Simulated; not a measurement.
We consider antifluorite Na₂O, described by PBE0-D3(BJ) (PAW).

Numerical settings: plane-wave cutoff 460 eV, 8×8×8 k mesh, Fermi–Dirac smearing 0.01 eV, scalar-relativistic PAW data made under PBE.

Computed at the level's own relaxed cell.

Task: What does this level give for the volume per atom, lattice parameter a, band gap and bulk modulus?

Result: 
- volume per atom = 13.11 Å³/atom
- lattice parameter a = 5.398 Å
- band gap = 4.46 eV
- bulk modulus = 59.1 GPa

Measured, for comparison: equilibrium volume per atom 14.25 Å³/atom, lattice constant a 5.55 Å (room temperature, not corrected to a static lattice; as tabulated in Shukla et al. (1998), arXiv:cond-mat/9803380). Computed (rounded) less measured: equilibrium volume per atom -8.0 %, lattice constant a -2.7 %.

The computed numbers hold no vibrational or temperature effects.

Computing time: around 7 core-minutes (rough).

The program is a code for electronic structure.
